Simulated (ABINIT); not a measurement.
ABINIT run on WCl6 (R-3, 7 atoms in the cell): self-consistent single point.

Computed with PBEsol+U, PAW (JTH v2.0 PBE PAW, files made for PBE) (plane waves; ABINIT).

```
CELL_PARAMETERS angstrom
      3.11777     1.80005     5.67032
     -3.11777     1.80005     5.67032
      0.00000    -3.60010     5.67032
ATOMIC_POSITIONS crystal
  W  0.00000 0.00000 0.00000
  Cl 0.91809 0.62370 0.22480
  Cl 0.08191 0.37630 0.77520
  Cl 0.22480 0.91809 0.62370
  Cl 0.77520 0.08191 0.37630
  Cl 0.62370 0.22480 0.91809
  Cl 0.37630 0.77520 0.08191
```

Reference input (self-consistent single point, DFT, PBEsol, plane waves, PAW (JTH v2.0 PBE PAW, files made for PBE)): pseudos = [W.GGA_PBE-JTH.xml, Cl.GGA_PBE-JTH.xml]; ecut = 707 eV; pawecutdg = 1415 eV; pawxcdev = 0; ixc = -116133; occopt = 7; tsmear = 0.05 eV; ngkpt = 3 3 3; nshiftk = 1; shiftk = 0 0 0; potentials = JTH v2.0 PBE PAW; nband = 36. This run's input differs from it in these lines:

```diff
@@ -24,2 +24,6 @@
 ixc -116133
+usepawu 1
+lpawu 2 -1
+upawu 7 0 eV
+jpawu 0 0 eV
 occopt 7
```

Log, with long lists cut:

```
--- !BeginCycle
solver: {iscf: 17, nstep: 60, nline: 4, wfoptalg: 10, }
tolerances: {tolvrs: 1.00E-10, }
...

     iter   Etot(hartree)      deltaE(h)  residm     nres2
 ETOT  1  -151.59472962379    -1.516E+02 9.254E+00 6.966E+01
 ETOT  2  -160.00075842346    -8.406E+00 3.098E-02 1.831E+02
 ETOT  3  -159.72294540578     2.778E-01 1.732E-02 5.467E+01
 ETOT  4  -159.62934928734     9.360E-02 1.039E-02 1.211E+00
 ETOT  5  -159.65170994264    -2.236E-02 1.088E-03 9.301E+00
   [... 10 lines left out ...]
 ETOT 16  -159.63729901494    -1.955E-09 1.072E-04 2.872E-08
 ETOT 17  -159.63729901510    -1.557E-10 1.103E-04 2.602E-09
 ETOT 18  -159.63729901511    -1.353E-11 5.475E-05 5.517E-10
 ETOT 19  -159.63729901512    -1.000E-11 5.328E-05 9.470E-11
 At SCF step   19       nres2   =  9.47E-11 < tolvrs=  1.00E-10 =>converged.

 Cartesian components of stress tensor (hartree/bohr^3)
  sigma(1 1)= -3.65750700E-05  sigma(3 2)=  0.00000000E+00
  sigma(2 2)= -3.65750699E-05  sigma(3 1)=  0.00000000E+00
  sigma(3 3)= -3.86608450E-05  sigma(2 1)=  0.00000000E+00

 ----iterations are completed or convergence reached----

 reduced coordinates (array xred) for    7 atoms
       0.000000000000      0.000000000000      0.000000000000
       0.918090000000      0.623700000000      0.224800000000
       0.081910000000      0.376300000000      0.775200000000
       0.224800000000      0.918090000000      0.623700000000
       0.775200000000      0.081910000000      0.376300000000
       0.623700000000      0.224800000000      0.918090000000
   [... lines left out ...]
 Fermi (or HOMO) energy (hartree) =   0.06379   Average Vxc (hartree)=  -0.31257
 Fermi (or HOMO) energy (eV) =   1.73589   Average Vxc (eV)=  -8.50544
   [... lines left out ...]
'-kT*entropy'       : -3.64819222810057E-18
total_energy        : -1.59637298608765E+02
total_energy_eV     : -4.34395181081655E+03
...

-Cartesian components of stress tensor (GPa)         [Pressure=  1.0965E+00 GPa]
- sigma(1 1)= -1.07607553E+00  sigma(3 2)=  0.00000000E+00
- sigma(2 2)= -1.07607553E+00  sigma(3 1)=  0.00000000E+00
- sigma(3 3)= -1.13744114E+00  sigma(2 1)=  0.00000000E+00

 Calculation completed.
```

The run converged in 19 iterations. Against the reference run the pressure goes from -0.29 to 1.10 GPa, the largest force goes from 0.084 to 0.227 eV/Å and the gap on the mesh goes from 1.663 to 2.165 eV.

The starting cell comes from a database of computed structures (which also holds hypothetical and non-ambient phases and stackings), without a prior relaxation at this level. Spin-orbit coupling is off. Spin polarisation is off. The U value is a test value; it acts on the W 5d shell, which is formally empty in WCl6. The potentials were made for another functional than the one used.

Cost on one core of a shared machine: roughly 5 min.
